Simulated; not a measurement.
## AgCl under a change: biaxial strain −1.50 %, plane normal [001], relaxed out of plane

Take AgCl in the rock salt structure (space group Fm-3m, No. 225; a = 5.4475 Å) as the base. Axes: x, y, z lie along the cube axes.

Modification: compressive biaxial strain of 1.50 % in the plane normal to [001], as in epitaxy on a mismatched substrate; the out-of-plane cell vector and the atoms relax.

All numbers come from PBEsol (PAW; 420 eV plane waves; no spin-orbit coupling). k-mesh 10×10×10 (Γ-centred); smearing 0.05 eV (Fermi–Dirac).

* **Volume per atom**: 19.98 Å³ (base 20.21 Å³)
* **Space group**: I4/mmm (No. 139) (base Fm-3m (No. 225))
* **Shortest interatomic distance**: 2.683 Å (base 2.724 Å)
* **Energy relative to the base (free energy F)**: +2.2 meV/atom
* **Pressure (mean of the normal stresses, compression positive)**: 0.80 GPa (base 0.00 GPa)
* **Band gap**: 0.62 eV (base 0.72 eV)
* **Gap character**: indirect, N → Γ
* **Smallest direct gap**: 3.10 eV (base 3.03 eV)
* **Electron mass**: 0.27 mₑ out of plane, 0.25 mₑ in plane (at Γ) (base 0.25 mₑ (at Γ))
* **Valley order (the lowest conduction-band minima on the path, energy above the VBM, named in the base's zone)**: Γ 0.62 eV; X along [100] 1.98 eV; X along [001] 2.03 eV (base Γ 0.72 eV; X along ⟨100⟩ 2.13 eV)
* **Out-of-plane strain**: +1.90 %
* **Ratio −ε⊥/ε∥**: 1.26

Effective masses come from finite differences of ±0.01 Å⁻¹. No phonon test of stability was made. k-point labels follow each cell's own Brillouin zone.
